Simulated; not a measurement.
Consider CsSnI$_{3}$ in the cubic perovskite structure (space group Pm-3m, No. 221; a = 6.271 Å). Axes: x, y, z lie along the cube axes.

Computed with an electronic-structure code, PBE, PAW, cutoff 420 eV, no spin-orbit coupling.

Strains are applied to the cell and any free atomic positions relax.

One change was made to it. Results:

The pressure (mean of the normal stresses, compression positive) decreases by 0.34 GPa, from 0.11 GPa to -0.23 GPa; the energy rises by 2.2 meV/atom.

Q: Name the change that was made.
A. uniaxial strain ε_zz = +1.20 %
B. uniaxial strain ε_zz = +2.40 %
C. uniaxial strain ε_zz = +3.00 %

A: B, uniaxial strain ε_zz = +2.40 %. For comparison, the energy relative to the base in the other runs: uniaxial strain ε_zz = +1.20 % gives +0.4 meV/atom; uniaxial strain ε_zz = +3.00 % gives +3.6 meV/atom.

Whether these cells are dynamically stable was not tested. Many cubic perovskites are stable only at high temperature; tilts and polar distortions were not tested.
